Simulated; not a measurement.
A junction of SrZrO3 and BaHfO3 (cubic perovskite type) with the (001) plane, the lattice of KTaO3, like interfaces with one more cation plane of SrZrO3 has a valence offset of -0.19 eV and a conduction offset of +0.05 eV (BaHfO3 less SrZrO3; cell Sr5O24Zr4Hf4Ba3).

Plane-wave PAW runs of the program at 420 eV without spin–orbit coupling: superlattices relaxed at PBE give the line-up of the potential, and HSE06 the edges of the strained bulks, on coarser meshes and at the points of PBE's edges. Conduction edges are the lowest valleys, and lattices are PBE's, which mostly lie over measured ones. Materials are held in the type named, stable or not.

The perovskites are held untilted by symmetry.

The pair is picked from cases where an offset moves by 0.05 eV or more; larger jumps than 0.2 eV per 1 % of strain, or 0.6 eV, are left out as doubtful line-ups.

**Question.** How do they change on going to the lattice of SrZrO3, all else kept?

**Answer.** The valence offset stays within 0.05 eV, at -0.17 eV, and the conduction offset moves by +0.09 eV to +0.14 eV.
